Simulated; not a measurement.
## Hf-slab (1×1) on MoS2 (1×1), started at antiparallel, shifted by (1/3,2/3) (MoS2 trigonal-prismatic (1H); facing atoms over hollows or bridges; layers strained to one cell); the local minimum reached from a spacing of 2.9 Å, and another start can end elsewhere

Method: PBE+D3(BJ) (plane waves to 420 eV, PAW). Scalar-relativistic, without spin–orbit coupling; the runs are not spin-polarised. Its k-point mesh 15×15×1, Fermi–Dirac width 0.05 eV. A dipole correction is on.

- gap between facing atomic planes = 2.02 Å
- step of the vacuum level across the stack (top less bottom) = -0.53 eV
- in-plane strain of Hf-slab against the same thin slab relaxed alone = +0.1 %
- interaction energy of the frozen layers = -154.1 meV/Å²
- interaction energy without the D3 term at this geometry = -86.9 meV/Å²
- work functions of the lower and upper faces = 4.91 and 4.38 eV
- estimate of the barrier from a rigid shift of the sheet's edges = withheld, since binding this strong or this close can mix the sheet's bands with the metal's
- work function of the free Hf-slab face = 4.42 eV
- electron barrier by the Schottky–Mott rule, from the layers frozen as in the stack = 0.12 eV

```xyz
7
Lattice="3.1540 0.0000 0.0000 -1.5770 2.7314 0.0000 0.0000 0.0000 31.5200" Properties=species:S:1:pos:R:3 pbc="T T T"
S      1.5770     0.9105     9.3859
Mo     0.0000     1.8210    10.9288
S      1.5770     0.9105    12.6909
Hf     0.0000     0.0000    14.7100
Hf     1.5770     0.9105    17.1413
Hf     0.0000     0.0000    19.7637
Hf     1.5770     0.9105    22.1395
```
